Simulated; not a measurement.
The slab is C(100) 2x1 dimer surface, 2 rows of 3 dimers, 6 layers, bottom layer H-capped and fixed, every top atom capped by H; cell 10.1 x 7.5 Å; about 4 Å thick over the host's atoms, 24 atoms held. Method: PBE-D3(BJ) (plane waves to 420 eV, PAW). Sampling: 1x2x1 k points. Some slab states were started with spin and the others were run without it. Slab thickness, cell and mesh are as stated and are not converged limits. Energies are static: no zero-point or thermal part. Each state was relaxed from one prepared geometry.

One CH3 a cell is brought to C(100)-2x1:H. Relaxed result near the molecule:

| atom | x (Å) | y (Å) | z (Å) |
|---|---|---|---|
| H(30) | 3.145 | 3.144 | 7.368 |
| H(46) | 3.137 | 5.657 | 7.371 |
| H(79) | 5.492 | 3.421 | 8.696 |
| H(95) | 5.673 | 5.662 | 7.374 |
| C(c0) | 5.282 | 3.749 | 9.723 |
| H(c1) | 5.374 | 2.901 | 10.410 |
| H(c2) | 5.996 | 4.530 | 10.009 |
| H(c3) | 4.264 | 4.152 | 9.776 |

Problem. What is the energy change on arrival against the free CH3 and the slab before, and how much of it is dispersion?

Solution. -0.32 eV (negative: downhill); the D3 term gives -0.09 eV of it, the free CH3 being spin-polarised. The CH3 has not bonded to the surface: it has pulled H(79) off it (H(79)-C(c0) 1.10 Å), which leaves CH4 above a surface carbon with a dangling bond. The energy is thus that of hydrogen abstraction, not of CH3 adsorption.
